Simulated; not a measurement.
**LiCl: strain along the normal**

LiCl (rock salt, Fm-3m, 17.078 Å³/atom at rest) under an equal strain ε in the (001) plane with the normal axis free, as in a coherent film. PBE in a plane-wave DFT program (PAW, default set), 420 eV, 11×11×11 Γ-centred mesh, Fermi-Dirac smearing 0.05 eV; ions are relaxed within the symmetry of each cell.

Here s stands for strain and y for normal strain.

```csv
strain (%),normal strain (%)
-1.50,1.32
-1.00,0.87
-0.50,0.43
0.00,0.00
0.50,-0.42
1.00,-0.82
1.50,-1.22
3.00,?
```

### Question
Using a straight line, estimate the missing y at s = 3.00 from the other rows, showing the fit.

### Answer
Means: s 0, y 0.023. About the means, the sum of products is -5.9250 and the sum of squares of s is 7.0000; the slope is their ratio. Least squares gives y = 0.023 - 0.8464·s. Residuals (row less fit): 0.027, 0.001, -0.016, -0.023, -0.020, 0.003, 0.027; standard error 0.023 (degrees of freedom: 5). The slope, -0.85 ± 0.01, is the elastic response of the normal axis, −2C12/C11 for this plane. At the withheld row, y = 0.023 - 0.8464 × 3.0 = -2.516%. The calculation gives -2.31%, 0.206% above the prediction (5.7 % of the range of y in the table). The row lies outside the fitted rows, so this is an extrapolation. From the scatter of the fitted rows alone, a prediction at this place has a standard error of 0.036%, so the miss is 5.7 times that.

One order more, fitted to all 13 runs of the series, follows each within 0.02, so the miss is the next term of a smooth law. Rows are the converged runs of the series near zero and its far end; series whose fitted rows scatter by over a few per cent of the range, as at a crossing or softening among them, aren't shown in this form. Most that stay on the fit to the last digits aren't either.
